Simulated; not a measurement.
Unnamed-code run on a (110) slab of BP (cut from a parent of space group no. 216; 12 atoms in the cell): self-consistent single point

Method: PBE (plane waves, PAW; the unnamed code).

The input file:

Unnamed-code input:
```yaml
crystal:
  lattice:
    - [4.562700, 0.000000, 0.000000]
    - [0.000000, 3.226316, 0.000000]
    - [0.000000, 0.000000, 22.065797]
  atoms:
    - { symbol: B, position: [0.000000, 0.750000, 0.390337] }
    - { symbol: B, position: [0.500000, 0.250000, 0.317233] }
    - { symbol: B, position: [0.000000, 0.750000, 0.536549] }
    - { symbol: B, position: [0.500000, 0.250000, 0.463446] }
    - { symbol: B, position: [0.000000, 0.750000, 0.682767] }
    - { symbol: B, position: [0.500000, 0.250000, 0.609658] }
    - { symbol: P, position: [0.250000, 0.750000, 0.317233] }
    - { symbol: P, position: [0.750000, 0.250000, 0.390337] }
    - { symbol: P, position: [0.250000, 0.750000, 0.463446] }
    - { symbol: P, position: [0.750000, 0.250000, 0.536549] }
    - { symbol: P, position: [0.250000, 0.750000, 0.609658] }
    - { symbol: P, position: [0.750000, 0.250000, 0.682767] }
basis:
  ecutwfc: 420.0 eV
kpoints:
  mp_grid: { grid: [5, 7, 1] }
hamiltonian:
  xc: pbe
  pseudopotentials: { kind: paw }
scf:
  occupations: { method: fermi_dirac, width: 0.05 eV }
output:
  forces: true
  eigenvalues: true
  stress: true
```

Output, abridged:

```
WARN the atoms were moved onto the symmetric positions of the space group found under crystal.symmetry.tolerance 1.0e-5 (fractional …
WARN dft: RAYON_NUM_THREADS=1 ignored (pool sized by the plan → 1); use --threads N
Pseudopotentials: kind: paw
Pseudopotential: B, paw, valence charge 3
Pseudopotential: P, paw, valence charge 5
Crystal: 12 atoms, lattice volume = 324.824 Å³
Basis set: ecut = 420 eV, 6377 PW (Γ), exchange–correlation on 64×48×300 points (8 copies of the dense FFT grid, shifted against one another)
Bands: 36, of which v1, the nominal top of the filled ones, is band 24 counted from 1 (23 counted from 0)
Symmetry: 4 space group operations
Space group: Pmn21 (ITA 31), of the structure as read, at distance tolerance 6.9e-5 Å
k-points: 12 of 35 (time reversal used)
Initial density: superposition of atomic densities (neutral atoms: chi_scale 0, normalization atom), corrected by the library's trained network
Initial wavefunctions: pseudopotential atomic-orbital guess
Eigensolver: davidson
Functional: x = pbe(κ = 0.804, μ = 0.2195149727645171), c = pbe(β = 0.06672455060314922)
SCF iter   1: F=—  HF=-5469.626434 eV  |F-HF|=—  |Δ(HF+E_count)|=         —  Δρ=7.66e-3  dr2=6.51e-1  ethr=1.77e-3  ⟨swp⟩=9.5  Hψ=2873  notcnv=0  defer=18
all-band conjugate gradients solve this SCF's bands
preconditioner: auto → LDOS
SCF iter   2: F=—  HF=-5469.586191 eV  |F-HF|=—  |Δ(HF+E_count)|=   4.02e-2  Δρ=3.89e-3  dr2=4.12e-1  ethr=1.36e-3  ⟨swp⟩=4.6  Hψ=851  notcnv=0  defer=50
SCF iter   3: F=—  HF=-5469.545674 eV  |F-HF|=—  |Δ(HF+E_count)|=   4.05e-2  Δρ=1.83e-3  dr2=8.98e-2  ethr=8.59e-4  ⟨swp⟩=3.8  Hψ=746  notcnv=0  defer=53
SCF iter   4: F=—  HF=-5469.534959 eV  |F-HF|=—  |Δ(HF+E_count)|=   1.07e-2  Δρ=7.01e-4  dr2=8.16e-3  ethr=1.87e-4  ⟨swp⟩=2.9  Hψ=607  notcnv=0  defer=49
SCF iter   5: F=—  HF=-5469.534069 eV  |F-HF|=—  |Δ(HF+E_count)|=   8.90e-4  Δρ=1.44e-4  dr2=1.64e-4  ethr=1.70e-5  ⟨swp⟩=2.5  Hψ=631  notcnv=0  defer=49
SCF iter   6: F=—  HF=-5469.534086 eV  |F-HF|=—  |Δ(HF+E_count)|=   1.71e-5  Δρ=4.14e-5  dr2=5.86e-6  ethr=3.42e-7  ⟨swp⟩=2.2  Hψ=651  notcnv=0  defer=49
SCF iter   7: F=—  HF=-5469.534142 eV  |F-HF|=—  |Δ(HF+E_count)|=   5.61e-5  Δρ=1.23e-5  dr2=7.62e-7  ethr=1.22e-8  ⟨swp⟩=2.1  Hψ=643  notcnv=0  defer=49
SCF iter   8: F=-5469.534143 eV  HF=-5469.534143 eV  |F-HF|=4.45e-8  |Δ(HF+E_count)|=   6.91e-7  Δρ=3.99e-6  dr2=9.13e-8  ethr=2.08e-10  ⟨swp⟩=17.1  Hψ=3010  notcnv=0
SCF 1 converged in 8 iterations: F = -5469.534143 eV  dr2 = 9.13e-8
SCF converged after 8 iterations
Free energy (F): -5469.534143 eV
Harris-Foulkes:  -5469.534143 eV  (|F-HF|=4.45e-8)
Internal energy: -5469.524968 eV  (E = F + TS)
E sigma→0 (E₀):  -5469.529556 eV
Entropy (-TS):   -0.009175 eV (-0.765 meV/atom)
Fermi energy:    1.173009 eV
--- Per-component energies (eV) ---
  E_band       = -244.788226
  E_kinetic    = 708.511756
  E_local      = -16834.886482  (includes V_loc(G=0)·N_el)
  E_nonlocal   = 271.445608
  E_hartree    = 8130.868490
  E_xc         = -559.879290
  E_vxc        = -590.812721  (∫ρ·V_xc dr)
  E_paw        = -3887.178257  (= ΣΔE_a)
  E_vpaw       = -60.778234  (= ΣTr[D̂ρ^β])
  E_aug_tail   = 0.000003  (compensation charges beyond the density's cutoff)
  E_ewald      = 6701.593204
  E_smearing   = -0.009175  (= −TS)
  E_closure    = 0.000000  (closes the sum)
  Σ components = -5469.534143   (vs F -5469.534143, Δ=0.00e0)
--- Forces (eV/Å), atoms counted from 1 ---
  atom   1  B     -0.09991047    -0.00000000     0.44873941
  atom   2  B     -1.76531810    -0.00000000     2.48840775
  atom   3  B     -0.26872012     0.00000000    -0.01350430
  atom   4  B     -0.26872012     0.00000000     0.01350430
  atom   5  B     -1.76531810    -0.00000000    -2.48840775
  atom   6  B     -0.09991047    -0.00000000    -0.44873941
  atom   7  P      1.16027419     0.00000000    -1.47942008
  atom   8  P      0.81000415     0.00000000    -1.30739067
  atom   9  P      0.16363621    -0.00000000    -0.00931975
  atom  10  P      0.16363621    -0.00000000     0.00931975
  atom  11  P      0.81000415     0.00000000     1.30739067
  atom  12  P      1.16027419     0.00000000     1.47942008
  max |Σ_I F_I| component: 6.83e-5 eV/Å
--- Stress (GPa, compression-positive) ---
       -1.911923       0.000000       0.000000
        0.000000      -2.289097       0.000000
        0.000000       0.000000      -1.967614
  P = ⅓ Tr σ = -2.0562 GPa (-20.562 kbar)
  The stress holds the Pulay correction. Without it, at fixed plane waves, as pw.x and ABINIT print it: P = -2.1094 GPa
--- Band table (eV; the first three rows and the last of 12) ---
  k-point 0: bands = ["-14.0936", "-13.1530", "-11.8511", "-10.4078", "-9.4450", "-9.4022", "-7.4025", "-6.7687", "-5.6138", "-4.7258", "-4.5407", "-3.7660", "-3.1999", "-2.8971", "-2.8675", "-2.1517", "-1.3966", "-1.3078", "-1.2110", "-0.2371", [...]
  k-point 1: bands = ["-13.8531", "-12.9150", "-11.6179", "-10.1918", "-9.3550", "-9.2378", "-7.2779", "-6.7303", "-5.6367", "-4.5337", "-4.3518", "-3.9969", "-3.7936", "-3.2201", "-3.0468", "-2.7205", "-2.2568", "-1.4859", "-1.3144", "-1.2473", [...]
  k-point 2: bands = ["-13.1437", "-12.2147", "-10.9398", "-9.7060", "-9.3700", "-9.0018", "-6.9795", "-6.8360", "-6.1680", "-5.0536", "-4.6269", "-4.2745", "-3.8704", "-3.8152", "-3.3100", "-3.0169", "-2.6640", "-2.6353", "-2.4296", "-2.3329", [...]
  k-point 11: bands = ["-11.3298", "-10.7880", "-10.4780", "-10.0278", "-9.2782", "-9.0292", "-7.6358", "-7.0873", "-6.9911", "-6.7181", "-6.3562", "-6.2886", "-4.5707", "-4.3034", "-3.6538", "-3.3537", "-2.9233", "-2.5444", "-2.0832", "-1.8160", [...]
```

The run converged in 8 iterations.

The starting cell has typed, rounded lattice constants, without a prior relaxation at this level. The slab is cut from that crystal, and its faces are unrelaxed. Its lattice was rescaled by up to half a per cent. Spin polarisation is off, though cut faces can carry moments. Forces in this geometry exceed 1 eV/Å.
